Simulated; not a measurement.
Ce: response to strain

The parent structure is Ce in the fcc (Cu type) structure (space group Fm-3m, No. 225; a = 4.5822 Å).

Strains are applied to the cell and any free atomic positions relax.

Method: PBEsol, PAW, cutoff 420 eV, without spin-orbit coupling.

```csv
isotropic strain (%),pressure (GPa)
-4.66,9.8
-1.95,?
-0.61,1.0
0,0.0
0.86,-1.2
```

Fit P = P₀ − Bδ + Cδ² with δ = (1 + ε)³ − 1 to the rows shown and predict the withheld row.

Least squares on the printed values gives P₀ = 0.0 GPa, B = 51.0 GPa, C = 168 GPa (largest residual 0.0 GPa); this predicts 3.5 GPa, and the run gives 3.4 GPa, in agreement.

The 4f electrons are in the valence with no U and their state was not checked, so volumes and moments can be off. Whether these cells are dynamically stable was not tested. Seeded moments were not kept for the base. The final runs are not spin-polarised.
